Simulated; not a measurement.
HgSe under a change: biaxial strain −1.25 %, plane normal [111], relaxed out of plane

The parent structure is HgSe in the zinc blende structure (space group F-43m, No. 216; a = 6.063 Å). Axes: x, y, z lie along the cube axes.

One thing is altered: compressive biaxial strain of 1.25 % in the plane normal to [111], as in epitaxy on a mismatched substrate; the out-of-plane cell vector and the atoms relax.

Method: LDA (PAW; 420 eV plane waves; without spin-orbit coupling). Γ-centred 9×9×9 mesh, Fermi–Dirac width 0.05 eV.

```json
[
 {"quantity": "space group", "base": "F-43m (No. 216)", "changed": "R3m (No. 160)", "shift": "–"},
 {"quantity": "energy relative to the base (free energy F)", "base": "0 meV/atom", "changed": "+2.5 meV/atom", "shift": "+2.5 meV/atom"},
 {"quantity": "band gap", "base": "zero", "changed": "zero", "shift": "–"},
 {"quantity": "out-of-plane strain (rough)", "base": "–", "changed": "+1.23 %", "shift": "–"},
 {"quantity": "mean in-plane stress (compression positive) (rough)", "base": "–", "changed": "+1.1 GPa", "shift": "–"}
]
```

Final structure (turned so that z lies along the plane normal):

```
CELL_PARAMETERS angstrom
      4.23357     0.00000     0.00000
      2.11679     3.66638     0.00000
      2.11679    -1.22213     3.54334
ATOMIC_POSITIONS crystal
  Hg 0.99577 0.00211 0.00634
  Se 0.50423 0.24789 0.74366
```

A case with no gap was solved on a k-mesh chosen for an insulator, which is coarse for it. Without a gap, meshes like the base's 9×9×9 leave anisotropic stresses uncertain by several tenths of a GPa, and small strain energies with them. With Hg present, leaving out spin-orbit coupling can change the band edges. Whether these cells are dynamically stable was not tested. The final runs are not spin-polarised. The zero gap of unstrained HgSe is a property of the material: zinc blende HgSe is a semimetal with inverted bands.
